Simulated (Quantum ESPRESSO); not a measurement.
Output of a Quantum ESPRESSO run (abridged):

```
     file Mg.pbe-n-kjpaw_psl.0.3.0.UPF: wavefunction(s)  3S renormalized
     G-vector sticks info
     --------------------
     sticks:   dense  smooth     PW     G-vecs:    dense   smooth      PW
     Sum         967     499    151               107535    38151    6237

     bravais-lattice index     =            4
     lattice parameter (alat)  =       6.6556  a.u.
     unit-cell volume          =    1114.7512 (a.u.)^3
     number of atoms/cell      =            6
     number of atomic types    =            2
     number of electrons       =        20.00
     number of Kohn-Sham states=           14
     kinetic-energy cutoff     =      40.0000  Ry
     charge density cutoff     =     320.0000  Ry
     scf convergence threshold =      1.0E-08
     mixing beta               =       0.7000
     number of iterations used =            8  plain     mixing
     Exchange-correlation= PBESOL
                           (   1   4  10   8   0   0   0)

     crystal axes: (cart. coord. in units of alat)
               a(1) = (   1.000000   0.000000   0.000000 )
               a(2) = (  -0.500000   0.866025   0.000000 )
               a(3) = (   0.000000   0.000000   4.366064 )

     reciprocal axes: (cart. coord. in units 2 pi/alat)
               b(1) = (  1.000000  0.577350 -0.000000 )
               b(2) = (  0.000000  1.154701  0.000000 )
               b(3) = (  0.000000 -0.000000  0.229039 )

     ./Sr_pbe_v1.uspp.F.UPF
     Pseudo is Ultrasoft + core correction, Zval = 10.0
     Using radial grid of  883 points,  6 beta functions with:
     Q(r) pseudized with  6 coefficients,  rinner =    1.400   1.400   1.400
                                                       1.400   1.400

     ./Mg.pbe-n-kjpaw_psl.0.3.0.UPF
     Pseudo is Projector augmented-wave + core cor, Zval =  2.0
     Shape of augmentation charge: PSQ
     Using radial grid of 1129 points,  4 beta functions with:
     Q(r) pseudized with 0 coefficients

     atomic species   valence    mass     pseudopotential
     Sr               10.00    87.62000     Sr( 1.00)
     Mg                2.00    24.30500     Mg( 1.00)

     12 Sym. Ops. (no inversion) found

   Cartesian axes

     site n.     atom                  positions (alat units)
         1        Sr     tau(   1) = (   0.5000000   0.2886751   0.0000000  )
         2        Mg     tau(   2) = (   0.0000000   0.0000000   3.5242433  )
         3        Mg     tau(   3) = (   0.0000000   0.0000000   0.8418208  )
         4        Mg     tau(   4) = (   0.5000000   0.2886751   2.8558862  )
         5        Mg     tau(   5) = (   0.5000000   0.2886751   1.5101779  )
         6        Mg     tau(   6) = (   0.0000000   0.0000000   2.1830320  )

     number of k points=    16  Gaussian smearing, width (Ry)=  0.0100
                       cart. coord. in units 2pi/alat
        k(    1) = (   0.0000000   0.0000000   0.0000000), wk =   0.0204082
        k(    2) = (   0.0000000   0.0000000  -0.1145196), wk =   0.0204082
        k(    3) = (   0.0000000   0.1649572   0.0000000), wk =   0.1224490
   [... 13 lines left out ...]

     Dense  grid:   107535 G-vectors     FFT dimensions: (  40,  40, 180)

     Smooth grid:    38151 G-vectors     FFT dimensions: (  27,  27, 120)

     Initial potential from superposition of free atoms

     starting charge      19.9617, renormalised to      20.0000

     negative rho (up, down):  6.414E-02 0.000E+00

     Self-consistent Calculation

     iteration #  1     ecut=    40.00 Ry     beta= 0.70
     Davidson diagonalization with overlap
     ethr =  1.00E-02,  avg # of iterations =  2.4

     negative rho (up, down):  6.499E-02 0.000E+00

     total energy              =    -232.79422653 Ry
     estimated scf accuracy    <       1.05281907 Ry

     iteration #  2     ecut=    40.00 Ry     beta= 0.70
     Davidson diagonalization with overlap
     ethr =  5.26E-03,  avg # of iterations =  9.1

     negative rho (up, down):  6.432E-02 0.000E+00

     total energy              =    -230.90970114 Ry
     estimated scf accuracy    <      53.13353266 Ry

     iteration #  3     ecut=    40.00 Ry     beta= 0.70
     Davidson diagonalization with overlap
     ethr =  5.26E-03,  avg # of iterations =  5.1

     negative rho (up, down):  6.460E-02 0.000E+00

     total energy              =    -233.51218771 Ry
     estimated scf accuracy    <       3.17336366 Ry

   [... 11 blocks of this kind left out ...]

     iteration # 15     ecut=    40.00 Ry     beta= 0.70
     Davidson diagonalization with overlap
     ethr =  2.63E-10,  avg # of iterations =  3.1

     negative rho (up, down):  6.623E-02 0.000E+00

     total energy              =    -233.66116632 Ry
     estimated scf accuracy    <       0.00000001 Ry

     iteration # 16     ecut=    40.00 Ry     beta= 0.70
     Davidson diagonalization with overlap
     ethr =  6.51E-11,  avg # of iterations =  2.4

     negative rho (up, down):  6.623E-02 0.000E+00

     End of self-consistent calculation

          k = 0.0000 0.0000 0.0000 (  4787 PWs)   bands (ev):

   -31.6465 -13.6909 -13.3141 -13.3141  -2.2503  -1.6199  -0.9050   0.7604
     1.0086   3.4916   3.7485   6.4328   7.2629   8.3500

          k = 0.0000 0.0000-0.1145 (  4774 PWs)   bands (ev):

   -31.6465 -13.6909 -13.3141 -13.3141  -2.2233  -1.7342  -0.5947   0.0466
     2.0761   2.3565   4.4479   6.2384   7.2629   8.4137

   [... 14 blocks of this kind left out ...]

     the Fermi energy is     4.0919 ev

!    total energy              =    -233.66116632 Ry
     estimated scf accuracy    <          1.5E-09 Ry
     smearing contrib. (-TS)   =      -0.00174133 Ry
     internal energy E=F+TS    =    -233.65942499 Ry

     The total energy is F=E-TS. E is the sum of the following terms:
     one-electron contribution =     -72.73085567 Ry
     hartree contribution      =      41.03266602 Ry
     xc contribution           =     -25.83725836 Ry
     ewald contribution        =     -23.92537381 Ry
     one-center paw contrib.   =    -152.19860317 Ry

     convergence has been achieved in  16 iterations

     negative rho (up, down):  6.623E-02 0.000E+00

     Forces acting on atoms (cartesian axes, Ry/au):

     atom    1 type  1   force =    -0.00000000    0.00000000    0.00000000
     atom    2 type  2   force =     0.00000000   -0.00000000    0.00739716
     atom    3 type  2   force =     0.00000000    0.00000000   -0.00739716
     atom    4 type  2   force =    -0.00000000    0.00000000   -0.00442453
     atom    5 type  2   force =     0.00000000    0.00000000    0.00442453
     atom    6 type  2   force =    -0.00000000    0.00000000    0.00000000

     Total force =     0.012190     Total SCF correction =     0.000035

     negative rho (up, down):  6.623E-02 0.000E+00
          total   stress  (Ry/bohr**3)                   (kbar)     P=       -5.19
  -0.00009846   0.00000000   0.00000000          -14.48        0.00        0.00
   0.00000000  -0.00009846   0.00000000            0.00      -14.48        0.00
   0.00000000   0.00000000   0.00009110            0.00        0.00       13.40

   JOB DONE.
```

Task: What input produced this log?

Result: Other spellings and defaults could give the same log, and not every line can be read from it. The input that was run (DFT, PBEsol, plane waves, SSSP 1.1.2 efficiency (PBE) pseudopotentials):

```fortran
&control
   calculation = 'scf'
   outdir = './tmp/'
   pseudo_dir = './'
   tprnfor = .true.
   tstress = .true.
/
&system
   ibrav = 4
   celldm(1) = 6.655577451
   celldm(3) = 4.36606408390
   nat = 6
   ntyp = 2
   ecutwfc = 40
   ecutrho = 320
   occupations = 'smearing'
   smearing = 'gauss'
   degauss = 0.0099958
   input_dft = 'pbesol'
/
&electrons
   conv_thr = 1e-8
/
ATOMIC_SPECIES
Sr    87.6200  Sr_pbe_v1.uspp.F.UPF
Mg    24.3050  Mg.pbe-n-kjpaw_psl.0.3.0.UPF
ATOMIC_POSITIONS angstrom
Sr    1.760989956    1.016708025    0.000000000
Mg    0.000000000    0.000000000   12.412313996
Mg    0.000000000    0.000000000    2.964876004
Mg    1.760989956    1.016708025   10.058373751
Mg    1.760989956    1.016708025    5.318816249
Mg    0.000000000    0.000000000    7.688595000
K_POINTS automatic
7 7 2  0 0 0
```

The starting cell comes from a database of computed structures (which also holds hypothetical and non-ambient phases and stackings), without a prior relaxation at this level.
